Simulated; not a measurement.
A bare MgO wire along [100], square section, 32 atoms a period, stretched and compressed along its axis from its relaxed period of 4.052 Å, atoms relaxed at each length.

Calculation: PBE (plane waves to 420 eV, PAW). Mesh 1×1×8. No spin polarisation. One-dimensional cell, images about 11 Å apart. An idealised model, cut from the bulk lattice. Only distortions within the start's symmetry and period were free. Buckling under compression is shut out by symmetry and the short period. Energies are free energies at a Fermi–Dirac width of 0.02 eV, from the unstrained cell.

| strain (%) | energy (meV a period) | axial force (nN) | PBE gap (eV) |
|---|---|---|---|
| -3.0 | +353 | -9.95 | 3.51 |
| -1.5 | +82 | -4.51 | 3.49 |
| 0.0 | 0 | 0.00 | 3.48 |
| +1.5 | +74 | +3.77 | 3.47 |
| +3.0 | +279 | +6.86 | 3.45 |
| +6.0 | +987 | +11.50 | 3.33 |

The slope of the force at zero strain is 280 nN.
